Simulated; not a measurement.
An input (PBE, no SOC):

Input:
```yaml
crystal:
  lattice:
    - [0.0269179364, 3.1299926064, 3.1299926064]
    - [3.1299926064, 0.0269179364, 3.1299926064]
    - [3.1569105428, 3.1569105428, 0]
  atoms:
    - { symbol: Hg, position: [0, 0, 0] }
    - { symbol: Se, position: [0.75, 0.75, 0.75] }
basis: { ecutwfc: 420, ecutrho_ratio: 4, xc_grid: 2, fft_grid_basis: typed }
kpoints: { mp_grid: { grid: [13, 13, 13] } }
hamiltonian:
  xc: pbe
  dispersion: none
  pseudopotentials: { kind: paw }
scf: { occupations: { method: fermi_dirac, width: 0.05 }, convergence: { dr2_threshold: 0.0000000002 } }
relax: { f_tol: 0.005, max_steps: 50 }
output: { forces: true, stress: true }
checkpoint: { write: state.ck, write_every: 1000 }
```

Q: Which symmetry and how many k-points will the program report, and about how many plane waves at Γ?

A: Space group Imm2 (ITA 44) with 4 operations, k-points 343 of 2197, and 1243 plane waves at Γ.

The cells carry an imposed strain or load. No phonon test of stability was made. The final runs are not spin-polarised. The cell was made from HgSe in the zinc blende structure (space group F-43m, No. 216) by this change: tensor shear ε_xy = +0.86 %.
